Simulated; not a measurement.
## Effect of 4 layers on Pt

Consider Pt in the fcc (Cu type) structure (space group Fm-3m, No. 225; a = 3.970 Å). Axes: x, y, z lie along the cube axes.

The change: a free-standing slab of 4 layers (4 atoms, 1 a layer) is cut normal to [111], with 15 Å of vacuum and the in-plane cell held at bulk.

All numbers come from PBE (plane waves to 420 eV, PAW, no spin-orbit coupling). Γ-centred 19×19×1 mesh, Fermi–Dirac width 0.05 eV, for the changed cell.

```tsv
quantity	base	changed	shift
layer's space group (with vacuum)	–	P-3m1 (No. 164)	–
shortest interatomic distance	280.7 pm	278.7 pm	-2.0 pm
band gap	zero	zero	–
excess energy per area of both faces (slab less bulk energy over the cell's area: twice a surface energy) (uncertain by up to 0.09 J/m²)	–	3.0 J/m²	–
thickness between the outermost nuclei	–	6.87 Å	–
change of the spacing d12 from its bulk value of 2.292 Å	–	+0.3 %	–
change of the spacing d23 from its bulk value of 2.292 Å	–	-1.1 %	–
```

Slab and bulk use different k-meshes, which limits the precision of the excess energy. Stability against distortions was not tested. The final runs are not spin-polarised.

The program is a quantum-chemistry and plane-wave code.
